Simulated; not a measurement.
# (Ga,Sc)2O3: GaSc7O12

A 20-atom cell of (Ga,Sc)2O3 started in the corundum structure, site fractions Ga 0.125, Sc 0.875, short-range order -0.14 in the first shell of the mixed sites (0 is random, a negative value favours unlike neighbours), space group P1 at the end.

Values marked by level come from PBE (plane waves to 420 eV, PAW); HSE06 (plane waves to 420 eV, PAW). Geometries and values that name no level are of the first. Spin–orbit coupling is left out; PBE gaps are too small against experiment. Its k-point mesh 5×4×3, Fermi–Dirac width 0.01 eV. HSE06 ran on meshes of its own (3×3×2); its edges and gaps are taken over the mesh and over extra points off it, mostly where PBE has its edges.

- volume per atom = 11.67 Å³
- O–Sc bonds = 2.139 Å on average, from 2.052 to 2.267 (42)
- Ga–O bonds = 2.070 Å on average, from 1.978 to 2.165 (6)
- PBE gap over the mesh and listed points off it = 4.14 eV
- HSE06 gap (3×3×2 mesh) = 5.92 eV

```
CELL_PARAMETERS angstrom
      2.66047    -4.60969    -0.00118
      2.66032     1.53769     4.75035
     -5.32867    -3.07637     4.75519
ATOMIC_POSITIONS crystal
  Sc 0.99834 0.28875 0.14647
  Sc 0.50171 0.78551 0.64025
  Sc 0.99984 0.71391 0.85573
  Sc 0.49989 0.21186 0.35752
  Ga 0.00052 0.71116 0.35496
  Sc 0.49960 0.20922 0.85568
  Sc 0.99949 0.29132 0.64037
  Sc 0.50042 0.78495 0.14764
  O  0.84572 0.35975 0.39747
  O  0.35287 0.84643 0.90043
  O  0.14679 0.65450 0.58920
  O  0.64334 0.15163 0.10247
  O  0.80038 0.00172 0.74910
  O  0.29551 0.49815 0.25445
  O  0.19342 0.98970 0.25718
  O  0.70017 0.50004 0.75050
  O  0.35056 0.14834 0.60032
  O  0.85541 0.65353 0.10195
  O  0.66701 0.84777 0.39966
  O  0.14904 0.35177 0.89864
```
